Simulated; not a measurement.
Take CoSi (space group P2_13, No. 198; a = 4.431 Å; non-magnetic) as the base. Axes: x, y, z lie along the cube axes.

All numbers come from PBE (PAW; 420 eV plane waves; without spin-orbit coupling), earlier PAW set.

Strains are applied to the cell and any free atomic positions relax; under biaxial strain the out-of-plane vector relaxes too.

One change was made to it. Results:

| quantity | base | after |
|---|---|---|
| energy relative to the base (free energy F) | 0 meV/atom | +15 meV/atom |
| pressure (mean of the normal stresses, compression positive) | 0.0 GPa | 2.5 GPa |

Name the change that was made.
A) strain tensor (xx, yy, zz, yz, xz, xy) = (−2.85, +1.05, +1.02, +0.80, −1.48, −0.97) %
B) uniaxial strain ε_zz = −0.58 %
C) tensor shear ε_yz = −2.32 %
D) biaxial strain −1.04 %, plane normal [111], relaxed out of plane

A, strain tensor (xx, yy, zz, yz, xz, xy) = (−2.85, +1.05, +1.02, +0.80, −1.48, −0.97) %. For comparison, the energy relative to the base in the other runs: tensor shear ε_yz = −2.32 % gives +8.8 meV/atom; biaxial strain −1.04 %, plane normal [111], relaxed out of plane gives +3.1 meV/atom; uniaxial strain ε_zz = −0.58 % gives +0.4 meV/atom.

No phonon test of stability was made. Seeded moments were not kept for the base. All final runs are without spin polarisation.
